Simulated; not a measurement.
The starting structures come from a database of crystals and need not be the phases stable at ambient conditions.

Crystal: RbF (Fm-3m, rock salt, not sure to be the ambient phase, 2 atoms a cell, 22.3 Å³ an atom); planes in its conventional cell.

All values below come from r2SCAN (plane waves, PAW).

The gap is the functional's own, uncorrected, and κ follows it; spin-orbit coupling is left out. Mid-gap values are interpolated between the computed energies.

```tsv
plane	area of the cell (Å²)	mid-gap κ (1/Å)	largest κ in the gap (1/Å)
(111)	13.7	0.52	0.55
(001)	15.9	(withheld)	(withheld)
(110)	22.4	(withheld)	0.52
```

Problem. The slowest decay depends on the direction. Supply the withheld values.

Solution. 
- (001), mid-gap κ (1/Å): 0.45
- (001), largest κ in the gap (1/Å): 0.45
- (110), mid-gap κ (1/Å): 0.50
